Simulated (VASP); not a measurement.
Na2S: transverse stress against strain

Na2S (antifluorite, Fm-3m, 23.406 Å³/atom and stress up to 0.22 GPa in the relaxed cell, cube axes along x, y and z) under an equal strain ε along x and y, with z held. PBE in VASP (plane waves, PAW), 480 eV, 8×8×8 Γ-centred mesh, Gaussian smearing 0.05 eV; ions are relaxed, or left where forces stay under 0.02 eV/Å, within the symmetry of each cell. Stress is positive for a compressed cell.

Here s stands for strain and y for stress zz.

| strain (%) | stress zz (GPa) |
|---|---|
| -3.00 | ? |
| -1.50 | 0.77 |
| -1.00 | 0.57 |
| -0.50 | 0.39 |
| 0.00 | 0.22 |
| 0.50 | 0.06 |
| 1.00 | -0.09 |
| 1.50 | -0.23 |

The 7 complete rows are fitted with a straight line, y against s. Means: s 0, y 0.241. About the means, the sum of products is -2.3250 and the sum of squares of s is 7.0000; the slope is their ratio. Least squares gives y = 0.241 - 0.3321·s. Residuals (row less fit): 0.031, -0.003, -0.017, -0.021, -0.015, 0.001, 0.027; standard error 0.023 (degrees of freedom: 5). The slope gives the elastic constant 2C12 = 33.2 ± 0.9 GPa (± standard error of the fit, which holds the terms cut off).

Q: Predict the withheld y at s = -3.00 from the fit, and compare with the calculation.

A: y = 0.241 - 0.3321 × (-3.0) = 1.237 GPa. The calculation gives 1.43 GPa, 0.193 GPa above the prediction (11.6 % of the range of y in the table). The row lies outside the fitted rows, so this is an extrapolation. From the scatter of the fitted rows alone, a prediction at this place has a standard error of 0.036 GPa, so the miss is 5.4 times that.

A polynomial of degree 2 through the 12 other runs of the series gives 1.42 there, so most of the miss is curvature that the fit leaves out. Rows are the converged runs of the series near zero and its far end, less any whose ions stayed unrelaxed beside relaxed ones; series whose fitted rows scatter by over a few per cent of the range, as at a crossing or softening among them, aren't shown in this form. Most that stay on the fit to the last digits aren't either.
